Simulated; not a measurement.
Cell and atoms of amorphous B43N43 on fcc Cu (111): The frame is taken from a snapshot of dynamics held at 800 K (mean kinetic temperature of the stretch 1019 K), run with the CHGNet potential and a short-range wall. N atoms were pushed apart under 1.9 Å during the dynamics, to hinder bonds among them. The film was packed at a set density and make-up, and crystal atoms are held in the hot stages. The stretch lasted under a few ps.

```yaml
crystal:
  lattice:
    - [7.70039, 0.00000, 0.00000]
    - [0.00000, 8.89165, 0.00000]
    - [0.00000, 0.00000, 20.41353]
  atoms:
    - { symbol: Cu, position: [0.97582, 0.17816, 0.98670] }
    - { symbol: Cu, position: [0.17266, 0.42774, 0.01965] }
    - { symbol: Cu, position: [0.01725, 0.67977, 0.00308] }
    - { symbol: Cu, position: [0.16978, 0.94347, 0.00997] }
    - { symbol: Cu, position: [0.34595, 0.17197, 0.01259] }
    - { symbol: Cu, position: [0.48419, 0.44049, 0.02958] }
    - { symbol: Cu, position: [0.33361, 0.69339, 0.01983] }
    - { symbol: Cu, position: [0.48132, 0.91682, 0.01128] }
    - { symbol: Cu, position: [0.69376, 0.18710, 0.01325] }
    - { symbol: Cu, position: [0.83854, 0.41051, 0.02241] }
    - { symbol: Cu, position: [0.69226, 0.65013, 0.00270] }
    - { symbol: Cu, position: [0.82077, 0.93351, 0.01938] }
    - { symbol: Cu, position: [0.11856, 0.13268, 0.09109] }
    - { symbol: Cu, position: [0.99260, 0.36068, 0.12571] }
    - { symbol: Cu, position: [0.14605, 0.62899, 0.12585] }
    - { symbol: Cu, position: [0.00709, 0.86242, 0.10101] }
    - { symbol: Cu, position: [0.49493, 0.08754, 0.11177] }
    - { symbol: Cu, position: [0.31515, 0.38753, 0.12923] }
    - { symbol: Cu, position: [0.49398, 0.60968, 0.11541] }
    - { symbol: Cu, position: [0.31326, 0.84791, 0.11347] }
    - { symbol: Cu, position: [0.82632, 0.08123, 0.13744] }
    - { symbol: Cu, position: [0.66548, 0.34662, 0.12383] }
    - { symbol: Cu, position: [0.82729, 0.62251, 0.10230] }
    - { symbol: Cu, position: [0.66566, 0.85680, 0.11906] }
    - { symbol: Cu, position: [0.99306, 0.01311, 0.22174] }
    - { symbol: Cu, position: [0.12272, 0.26734, 0.21971] }
    - { symbol: Cu, position: [0.01108, 0.50005, 0.22241] }
    - { symbol: Cu, position: [0.16867, 0.79098, 0.22447] }
    - { symbol: Cu, position: [0.31910, 0.01740, 0.21571] }
    - { symbol: Cu, position: [0.52210, 0.26282, 0.22419] }
    - { symbol: Cu, position: [0.35462, 0.50866, 0.22896] }
    - { symbol: Cu, position: [0.47312, 0.79178, 0.21697] }
    - { symbol: Cu, position: [0.66506, 0.02645, 0.22943] }
    - { symbol: Cu, position: [0.82086, 0.27620, 0.23137] }
    - { symbol: Cu, position: [0.69849, 0.52102, 0.21276] }
    - { symbol: Cu, position: [0.85234, 0.78348, 0.20688] }
    - { symbol: Cu, position: [0.97817, 0.14584, 0.33213] }
    - { symbol: Cu, position: [0.19729, 0.46408, 0.32902] }
    - { symbol: Cu, position: [0.99750, 0.67615, 0.31200] }
    - { symbol: Cu, position: [0.17462, 0.92661, 0.33087] }
    - { symbol: Cu, position: [0.29736, 0.20491, 0.31130] }
    - { symbol: Cu, position: [0.50492, 0.44541, 0.32420] }
    - { symbol: Cu, position: [0.35148, 0.67271, 0.32787] }
    - { symbol: Cu, position: [0.48570, 0.93851, 0.31356] }
    - { symbol: Cu, position: [0.63245, 0.21450, 0.33020] }
    - { symbol: Cu, position: [0.85116, 0.41284, 0.33005] }
    - { symbol: Cu, position: [0.66324, 0.67956, 0.29356] }
    - { symbol: Cu, position: [0.83806, 0.91419, 0.31516] }
    - { symbol: B, position: [0.99126, 0.25579, 0.88863] }
    - { symbol: B, position: [0.35012, 0.81917, 0.46762] }
    - { symbol: B, position: [0.52994, 0.20986, 0.88833] }
    - { symbol: B, position: [0.78777, 0.04506, 0.87656] }
    - { symbol: B, position: [0.59693, 0.63221, 0.73755] }
    - { symbol: B, position: [0.07729, 0.52772, 0.86152] }
    - { symbol: B, position: [0.09061, 0.79380, 0.92846] }
    - { symbol: B, position: [0.18866, 0.10399, 0.47690] }
    - { symbol: B, position: [0.85783, 0.09084, 0.47125] }
    - { symbol: B, position: [0.22109, 0.58141, 0.45689] }
    - { symbol: B, position: [0.70892, 0.33673, 0.47864] }
    - { symbol: B, position: [0.73833, 0.88366, 0.73883] }
    - { symbol: B, position: [0.05667, 0.84437, 0.73809] }
    - { symbol: B, position: [0.21733, 0.03400, 0.69114] }
    - { symbol: B, position: [0.41983, 0.15105, 0.62741] }
    - { symbol: B, position: [0.30679, 0.70751, 0.85263] }
    - { symbol: B, position: [0.18907, 0.62585, 0.75563] }
    - { symbol: B, position: [0.88612, 0.33160, 0.67357] }
    - { symbol: B, position: [0.33678, 0.41425, 0.84611] }
    - { symbol: B, position: [0.61623, 0.78509, 0.88280] }
    - { symbol: B, position: [0.09966, 0.54375, 0.63855] }
    - { symbol: B, position: [0.02208, 0.82935, 0.45155] }
    - { symbol: B, position: [0.09702, 0.36222, 0.75805] }
    - { symbol: B, position: [0.83120, 0.72191, 0.90914] }
    - { symbol: B, position: [0.54529, 0.41216, 0.65742] }
    - { symbol: B, position: [0.16690, 0.81380, 0.62461] }
    - { symbol: B, position: [0.38682, 0.33472, 0.47475] }
    - { symbol: B, position: [0.19706, 0.28729, 0.63133] }
    - { symbol: B, position: [0.87931, 0.13732, 0.76613] }
    - { symbol: B, position: [0.90230, 0.58008, 0.45648] }
    - { symbol: B, position: [0.31933, 0.97388, 0.88806] }
    - { symbol: B, position: [0.53577, 0.87300, 0.62413] }
    - { symbol: B, position: [0.62887, 0.48688, 0.85338] }
    - { symbol: B, position: [0.39637, 0.64479, 0.65273] }
    - { symbol: B, position: [0.04830, 0.32407, 0.45794] }
    - { symbol: B, position: [0.53118, 0.08864, 0.47145] }
    - { symbol: B, position: [0.68398, 0.83941, 0.45903] }
    - { symbol: B, position: [0.53943, 0.58271, 0.47358] }
    - { symbol: B, position: [0.28789, 0.14294, 0.80172] }
    - { symbol: B, position: [0.67173, 0.14161, 0.67782] }
    - { symbol: B, position: [0.85650, 0.75156, 0.60489] }
    - { symbol: B, position: [0.85910, 0.61077, 0.77226] }
    - { symbol: B, position: [0.38620, 0.87402, 0.75969] }
    - { symbol: N, position: [0.32432, 0.02411, 0.75432] }
    - { symbol: N, position: [0.18459, 0.91916, 0.47184] }
    - { symbol: N, position: [0.04707, 0.69268, 0.59952] }
    - { symbol: N, position: [0.55063, 0.05314, 0.62956] }
    - { symbol: N, position: [0.56627, 0.81001, 0.73818] }
    - { symbol: N, position: [0.54524, 0.57201, 0.67829] }
    - { symbol: N, position: [0.15407, 0.93380, 0.91358] }
    - { symbol: N, position: [0.00911, 0.39505, 0.90083] }
    - { symbol: N, position: [0.69356, 0.55576, 0.78738] }
    - { symbol: N, position: [0.02333, 0.18640, 0.48704] }
    - { symbol: N, position: [0.37928, 0.12413, 0.86827] }
    - { symbol: N, position: [0.69583, 0.17030, 0.46099] }
    - { symbol: N, position: [0.68711, 0.79409, 0.61177] }
    - { symbol: N, position: [0.68089, 0.63078, 0.90076] }
    - { symbol: N, position: [0.22703, 0.12833, 0.63282] }
    - { symbol: N, position: [0.70603, 0.30906, 0.66280] }
    - { symbol: N, position: [0.77370, 0.87422, 0.88832] }
    - { symbol: N, position: [0.38609, 0.65830, 0.47298] }
    - { symbol: N, position: [0.35662, 0.77224, 0.61543] }
    - { symbol: N, position: [0.21564, 0.41252, 0.46203] }
    - { symbol: N, position: [0.77716, 0.03295, 0.71923] }
    - { symbol: N, position: [0.24368, 0.30464, 0.79771] }
    - { symbol: N, position: [0.50778, 0.37548, 0.86809] }
    - { symbol: N, position: [0.88528, 0.41587, 0.45469] }
    - { symbol: N, position: [0.22475, 0.59755, 0.68715] }
    - { symbol: N, position: [0.10588, 0.89774, 0.67794] }
    - { symbol: N, position: [0.94975, 0.26534, 0.74128] }
    - { symbol: N, position: [0.85255, 0.92387, 0.46706] }
    - { symbol: N, position: [0.52711, 0.91536, 0.46576] }
    - { symbol: N, position: [0.36339, 0.17951, 0.47317] }
    - { symbol: N, position: [0.42093, 0.81965, 0.88673] }
    - { symbol: N, position: [0.04526, 0.38039, 0.64199] }
    - { symbol: N, position: [0.67651, 0.13930, 0.91702] }
    - { symbol: N, position: [0.23850, 0.77195, 0.78356] }
    - { symbol: N, position: [0.55301, 0.41302, 0.49717] }
    - { symbol: N, position: [0.89411, 0.76365, 0.75104] }
    - { symbol: N, position: [0.91519, 0.11365, 0.83489] }
    - { symbol: N, position: [0.03640, 0.52729, 0.77822] }
    - { symbol: N, position: [0.05266, 0.66459, 0.44422] }
    - { symbol: N, position: [0.00693, 0.66360, 0.90275] }
    - { symbol: N, position: [0.28127, 0.56573, 0.86434] }
    - { symbol: N, position: [0.71624, 0.66647, 0.46232] }
    - { symbol: N, position: [0.39393, 0.31903, 0.64319] }
```

Method: PBE, scalar-relativistic without spin-orbit coupling (plane waves to 420 eV, PAW). Sampling: a 2×2×1 Γ-centred mesh; Fermi-Dirac width 0.1 eV; no spin polarisation.

What static pressure (without the ions' kinetic part) does the frame have on this sampling and cutoff?

-11.3 kbar

Give the forces on the atoms.


```csv
atom,Fx,Fy,Fz
Cu1,1.72,-0.16,-0.02
Cu2,-0.45,-0.26,0.26
Cu3,-0.45,-0.75,1.85
Cu4,-0.30,-0.04,-0.34
Cu5,0.15,0.84,0.10
Cu6,0.57,-0.93,-0.72
Cu7,-0.31,-1.36,-0.33
Cu8,1.27,0.68,0.43
Cu9,-2.25,-0.76,0.36
Cu10,0.41,0.97,0.04
Cu11,-1.19,0.50,-0.26
Cu12,-0.33,-0.20,-0.44
Cu13,0.57,-0.18,1.02
Cu14,-0.69,0.41,-0.99
Cu15,0.08,-1.18,-0.17
Cu16,-0.37,-0.02,1.32
Cu17,-0.04,0.62,0.34
Cu18,0.02,-1.34,-0.36
Cu19,0.51,0.61,1.03
Cu20,0.84,1.22,0.47
Cu21,-0.35,1.47,-2.03
Cu22,-0.17,-0.32,-0.73
Cu23,0.28,-0.59,0.94
Cu24,-0.82,-0.40,-0.47
Cu25,1.15,0.67,0.62
Cu26,1.76,-1.25,0.14
Cu27,-0.06,1.84,0.51
Cu28,-0.34,-1.25,-0.09
Cu29,-0.01,1.68,-0.31
Cu30,-1.76,0.29,-0.66
Cu31,-0.25,0.79,-0.67
Cu32,0.96,-1.10,-0.78
Cu33,-0.42,-0.42,-0.14
Cu34,0.39,-0.80,-0.21
Cu35,-0.51,-0.37,-0.99
Cu36,-0.32,-1.07,-0.01
Cu37,0.20,0.96,-0.52
Cu38,-1.65,-1.72,-0.04
Cu39,0.04,0.14,0.38
Cu40,-0.31,0.04,-0.25
Cu41,0.53,-0.59,0.41
Cu42,0.84,-0.18,0.12
Cu43,0.22,2.23,-0.48
Cu44,0.19,0.13,1.02
Cu45,0.58,-1.65,0.26
Cu46,0.17,0.69,0.14
Cu47,0.20,0.85,1.95
Cu48,-0.41,-0.26,0.54
B49,-2.18,-5.29,-1.66
B50,2.30,4.22,0.29
B51,-0.25,0.86,-0.58
B52,-0.37,-1.85,2.41
B53,-0.27,2.02,-0.04
B54,-1.15,0.75,2.38
B55,1.06,1.53,-0.51
B56,0.84,-2.92,0.01
B57,0.90,-0.83,-0.12
B58,-0.81,-1.35,0.07
B59,1.44,-0.23,-2.48
B60,0.16,-2.61,-0.20
B61,-1.20,-3.58,2.32
B62,-0.83,-1.26,-0.94
B63,-4.10,3.83,0.65
B64,1.70,6.45,-0.27
B65,-0.93,-0.94,-2.70
B66,0.65,-1.98,3.17
B67,0.49,-0.38,-0.83
B68,-2.91,0.85,1.36
B69,-0.73,1.63,0.11
B70,0.80,2.83,2.12
B71,-1.43,-0.43,3.39
B72,1.95,-0.29,-0.82
B73,0.36,-2.01,0.39
B74,0.67,-2.94,-0.56
B75,-1.11,2.08,0.91
B76,2.42,0.59,2.12
B77,0.10,-2.25,1.62
B78,-5.06,-0.02,-0.49
B79,1.23,-1.29,1.53
B80,-1.04,0.75,-1.05
B81,1.97,4.22,0.64
B82,-3.49,0.90,0.81
B83,-0.73,4.48,0.52
B84,-1.08,-1.43,-1.38
B85,3.70,-2.14,0.97
B86,6.46,-1.69,0.96
B87,3.07,1.42,2.19
B88,0.75,-2.52,-1.93
B89,-1.23,-0.22,-0.08
B90,2.68,0.58,0.20
B91,1.91,-2.13,0.35
N92,-1.61,3.30,-1.64
N93,0.85,-0.55,-0.92
N94,-3.72,-0.40,0.88
N95,2.28,-2.10,1.35
N96,-1.78,0.10,1.95
N97,0.11,-2.70,-1.31
N98,-0.15,0.15,-1.20
N99,1.24,3.25,-1.60
N100,-0.74,-1.76,1.00
N101,0.85,-5.32,-1.08
N102,-1.45,-1.99,-1.18
N103,-0.04,1.05,2.24
N104,5.36,-1.00,-1.01
N105,-2.37,-2.45,-0.64
N106,-0.73,-2.11,0.26
N107,-1.43,-0.36,0.13
N108,-1.57,1.04,-0.79
N109,-5.28,1.82,-1.05
N110,2.56,3.52,-0.31
N111,0.66,1.25,-0.04
N112,-0.52,4.13,1.25
N113,-0.76,1.27,-1.24
N114,0.95,-1.85,-0.01
N115,-1.40,-0.18,1.29
N116,1.28,-1.47,-0.03
N117,1.70,3.75,0.02
N118,1.12,3.11,-4.73
N119,1.47,-1.01,-1.30
N120,-3.33,1.51,0.48
N121,0.83,-3.91,0.71
N122,2.04,0.49,-2.28
N123,0.92,2.61,-2.00
N124,0.16,0.05,-0.61
N125,-0.22,-0.39,-0.35
N126,-1.87,1.88,-2.70
N127,-1.54,3.01,-0.64
N128,0.47,1.39,1.06
N129,1.04,0.21,1.48
N130,0.79,0.86,1.08
N131,-0.06,0.74,-1.33
N132,-1.96,-7.47,-0.53
N133,-1.46,-0.27,0.00
N134,0.77,0.90,-1.80
```
(forces in eV/Å)
